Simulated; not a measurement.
## OH on the 1x1 (101) surface of tetragonal ZrO2 (a metastable polymorph) (cut with top plane O), one in a 2x1 cell, started at the site 'hollow O-O-O-Zr-Zr over O at depth 1.8 Å'

Host crystal: tetragonal ZrO2, with a band gap (PBE, scalar-relativistic without spin-orbit coupling).

Method: r2SCAN, at the PBE geometry and the start's symmetry (plane waves to 500 eV, PAW).

Slab: 38 atoms, 7.6 Å thick at the start under the adsorbate (thin: gaps and levels are the slab's own); k 3x3x1, smearing 0.01 eV, dipole-corrected; single point; no symmetry held, on the structure that PBE left; spin-polarised, ending with about 1.0 μB a cell; orders that need a larger cell were not tried, no spin-orbit, no U, no dispersion correction. The program's check for a lower electronic state was not made. At the end it is bonded to Zr. In PBE this state lies 0.03 eV over the lowest of the starts that converged ('over O at depth 1.5 Å').

- energy of the end state, in which the adsorbate broke or entered a bond of the host, against H2O(g) − ½ H2(g) at the same level = 1.29 eV
- change of the step from the bottom to the top vacuum level, against the clean slab = -0.026 eV
- height of the binding atom over the mean of the host atoms within 0.3 Å of the top one = 0.898 Å
- magnetic moment of the cell = 1.00 μB
- note = in the relaxation the adsorbate left its starting site by 1.7 Å
- cost = around 5 core-minutes (rough)

A negative adsorption energy means that the adsorbate is more stable on the surface than in its reference.
